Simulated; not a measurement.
The parent structure is YN in the rock salt structure (space group Fm-3m, No. 225; a = 4.820 Å).

Calculations: LDA, no spin-orbit coupling.

Before the change:

| Property | Result |
|---|---|
| Band gap | zero |
| Pressure | 0.0 GPa |

Modification: every lattice vector is shortened by 1.00 %; the atoms relax in the strained cell.

Question: Estimate the effect on the band gap.

Answer: The band gap stays zero.

Question: What happens to the energy relative to the base?

Answer: The energy increases by 7.4 meV/atom.

Question: How does this affect the pressure?

Answer: The pressure goes from zero to 5.9 GPa.

A case with no gap was solved on a k-mesh chosen for an insulator, which is coarse for it. Stability against distortions was not tested. All final runs are without spin polarisation. Gaps under 0.05 eV, about the width of the smearing, are given as zero. The zero or small gap of YN can change with the level of theory.
